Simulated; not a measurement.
**One system, several functionals: AlN (wurtzite), pyramidal I {10-11} plane, cut in the gap of 1.08 Å between Al and N layers, slip along 1/3<11-23>**

Plane waves (420 eV; r2SCAN 500 eV), PAW. Every level runs on PBE's geometry and lattice, references too; where a level's own lattice differs, its energies carry a bias. One fault in a tilted cell, atoms relaxed along the normal alone, height held. The relaxation kept the symmetry of its start, so a lower minimum of less symmetry isn't excluded. Γ-centred 9×5×2 mesh, Fermi-Dirac smearing of 0.05 eV. Scalar-relativistic, no spin-orbit coupling.

```csv
level,"highest fault energy of the shifts 1/6, 1/3, 1/2 and 2/3 (J/m²)",pressure of the bulk reference at PBE's lattice (GPa),cost of a single point against PBEsol's (rough)
LDA,[?],-8.1,1.0
PBEsol,3.49,[?],1
PBE,3.55,0.0,like PBEsol
r2SCAN,3.90,[?],2
```

What belongs in the gaps?


- LDA, highest fault energy of the shifts 1/6, 1/3, 1/2 and 2/3 (J/m²): 3.62
- PBEsol, pressure of the bulk reference at PBE's lattice (GPa): -3.4
- r2SCAN, pressure of the bulk reference at PBE's lattice (GPa): -4.6
